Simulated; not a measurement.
Data:

```xyz
2
Lattice="0.0117 1.7877 1.7877 1.7877 0.0117 1.7877 1.7877 1.7877 0.0117" Properties=species:S:1:pos:R:3 pbc="T T T"
C      0.0003     0.0003     0.0003
C      0.8965     0.8965     0.8965
```

All values below come from PBE, rigid bands (plane waves, PAW, scalar-relativistic). Condition of this run: uniaxial stress along [111] of -11 GPa (compression positive) (the target of the relaxation). Cell: cell and atoms relaxed with PBEsol, then loaded as said.

### Question
What conductivity effective mass do dilute electrons have at 300 K, taken from the conductivity averaged over directions?

### Answer
0.41 mₑ.

### Question
What conductivity effective mass do dilute holes have at 300 K, taken from the conductivity averaged over directions?

### Answer
0.49 mₑ.

### Question
And the band gap?

### Answer
4.13 eV at this level; semilocal functionals usually fall short of the measured gap.

Rigid bands, one relaxation time for all states, no polarons. Spin-orbit coupling is left out. Geometry: cell and atoms relaxed with PBEsol.
